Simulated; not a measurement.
Base system: HfC in the rock salt structure (space group Fm-3m, No. 225; a = 4.607 Å; relaxed with 0.1 eV smearing). Axes: x, y, z lie along the cube axes.

Calculations: Kohn–Sham DFT with the PBEsol functional, run with PAW and 420 eV plane waves, no SOC.

Strains are applied to the cell and any free atomic positions relax; under biaxial strain the out-of-plane vector relaxes too.

One change was made to it. Results:

| quantity | base | after |
|---|---|---|
| energy relative to the base (free energy F) | 0 meV/atom | +46 meV/atom |
| shortest interatomic distance | 2.304 Å | 2.234 Å |

**Question.** Which change produced these results?
A. biaxial strain −3.00 %, plane normal [001], relaxed out of plane
B. biaxial strain +3.00 %, plane normal [001], relaxed out of plane
C. biaxial strain +2.50 %, plane normal [001], relaxed out of plane
D. biaxial strain −0.50 %, plane normal [001], relaxed out of plane

**Answer.** A, biaxial strain −3.00 %, plane normal [001], relaxed out of plane. For comparison, the energy relative to the base in the other runs: biaxial strain +2.50 %, plane normal [001], relaxed out of plane gives +26 meV/atom; biaxial strain +3.00 %, plane normal [001], relaxed out of plane gives +37 meV/atom; biaxial strain −0.50 %, plane normal [001], relaxed out of plane gives +1.2 meV/atom.

Whether these cells are dynamically stable was not tested. All final runs are without spin polarisation.
